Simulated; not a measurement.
Metal contacts to SiO2-q

Periodic stacks without vacuum, cut from bulk faces, the film strained to the host, the lowest start of each (left out: tilted potentials, unlike interfaces, a Fermi level in a band); PBE edges. The faces differ in oxygen content: the quartz layer is Si9O18 in (1), oxygen-rich Si8O18 in (4) and oxygen-poor Si9O16 in the Si/Si contacts, so (1) and (4) differ in more than the metal.

Method: PBE (plane waves to 420 eV, PAW). Spin–orbit coupling is left out; the runs are not spin-polarised; PBE gaps are too small against experiment.

| contact | faces of host and metal | film strain (%) | spacing (Å) | hole barrier (eV) | electron barrier (eV) |
|---|---|---|---|---|---|
| (1) fcc Al (1 1 1) on alpha quartz (0 0 1) | O/O, Al/Al | +1.4 | 1.72 | 2.73 | 2.95 |
| (2) fcc Al (1 1 1) on alpha quartz (0 0 1) | Si/Si, Al/Al | +1.4 | 1.99 | 3.35 | 2.33 |
| (3) epsilon TaN (0 0 1) on alpha quartz (0 0 1) | Si/Si, Ta/Ta | -3.9 | 1.14 | 3.85 | 1.83 |
| (4) fcc Cu (1 1 1) on alpha quartz (0 0 1) | O/O, Cu/Cu | -2.2 | 0.96 | 2.18 | 3.50 |
| (5) fcc Cu (1 1 1) on alpha quartz (0 0 1) | Si/Si, Cu/Cu | -2.2 | 1.92 | 3.39 | 2.30 |
| (6) fcc Au (1 1 1) on alpha quartz (0 0 1) | Si/Si, Au/Au | -1.4 | [?] | 3.35 | 2.34 |

### Question
Some entries are withheld; supply them.

### Answer

- (6) fcc Au (1 1 1) on alpha quartz (0 0 1), spacing (Å): 1.80
